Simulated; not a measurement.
## ZnCu2SnSe4: pressure series

Take ZnCu₂SnSe₄ (space group I-4, No. 82; a = 5.6582 Å, c = 11.3179 Å) as the base.

Cell and atoms are relaxed at each pressure.

The values are results of PBEsol (plane waves to 420 eV, PAW, scalar-relativistic without spin-orbit coupling), not measurements.

Notes on the quantities. enthalpy: H = E + PV relative to the base's energy.

```tsv
variant	lattice parameter a	enthalpy
base	5.658 Å	–
pressure 3 GPa	(withheld)	+0.42 eV/atom
pressure 7 GPa	(withheld)	+0.95 eV/atom
pressure 15 GPa	(withheld)	+1.95 eV/atom
```

Question: Complete the table.

Answer: 
- pressure 3 GPa, lattice parameter a: 5.582 Å
- pressure 7 GPa, lattice parameter a: 5.499 Å
- pressure 15 GPa, lattice parameter a: 5.373 Å

Load acts through the strain it causes; cell and atoms are relaxed under it. Stability against distortions was not tested. Competing high-pressure phases were not computed. All final runs are without spin polarisation.

The program is a code for electronic structure.
